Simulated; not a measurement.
N on the 1x1 (111) surface of fcc Pt, one in a 2x2 cell: adsorption energies (eV for each) against ½ N2(g) (plane waves, PAW). Structures relaxed with PBE; the other functionals are single points on them, with slab and gas at the same level. No dispersion, zero-point or thermal terms. Rows are starts at which the adsorbate stayed; left out, since it moved away, changed or didn't bind there, or the run didn't converge: bridge Pt-Pt (span 2.8 Å).

Set-up: 17 atoms, 6.9 Å thick at the start under the adsorbate (thin: gaps and levels are the slab's own); mesh 6x6x1; 0.1 eV smearing; dipole correction on; 8 atoms held, the rest relaxed; each run with such symmetry as its start has; spin where the adsorbate may keep a moment, no spin-orbit, no U, no dispersion correction.

| site | PBE | RPBE | r2SCAN |
|---|---|---|---|
| top Pt | 2.76 | 2.85 | 2.62 |
| hollow Pt-Pt-Pt over Pt at depth 2.3 Å | 0.69 | 0.94 | 0.57 |
| hollow Pt-Pt-Pt over Pt at depth 4.6 Å | 0.41 | 0.68 | 0.25 |

RPBE moves the energies by 0.20 eV on average against PBE and puts 'hollow Pt-Pt-Pt over Pt at depth 4.6 Å' lowest, as PBE does. r2SCAN moves the energies by -0.14 eV on average against PBE and puts 'hollow Pt-Pt-Pt over Pt at depth 4.6 Å' lowest, as PBE does.

The program is a quantum-chemistry and plane-wave code.
